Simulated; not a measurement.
## A computed series for As: element substitutions

Base system: As in the A7 type structure (space group R-3m, No. 166; layered).

```yaml
crystal:
  lattice:
    - [1.87953, 1.08515, 3.57829]
    - [-1.87953, 1.08515, 3.57829]
    - [0.00000, -2.17030, 3.57829]
  atoms:
    - { symbol: As, position: [0.22595, 0.22595, 0.22595] }
    - { symbol: As, position: [0.77405, 0.77405, 0.77405] }
```

Each row replaces one element on all its sites; cell and atoms are relaxed.

The values are results of r2SCAN+rVV10 (plane waves to 500 eV, PAW, no SOC), earlier PAW set, not measurements.

Question: Only one of these changes the space group of the base. Which?
A. As → Bi
B. As → In
C. As → Ge
D. As → Pb

Answer: C, As → Ge. Computed: As → Pb: R-3m (No. 166); As → In: R-3m (No. 166); As → Bi: R-3m (No. 166); As → Ge: Pm-3m (No. 221)

No phonon test of stability was made. As relaxed here, Ge is a hypothetical phase, not in the database extracts checked. For In in this form, whether it has been made was not checked. Pb and In keep the space group but not the A7 structure: both relaxed to a simple rhombohedral lattice with one atom per primitive cell. Ge relaxed to simple cubic. This is not the structure that Pb has at room temperature and ambient pressure. This is not the structure that In has at room temperature and ambient pressure.

The program is a first-principles code.
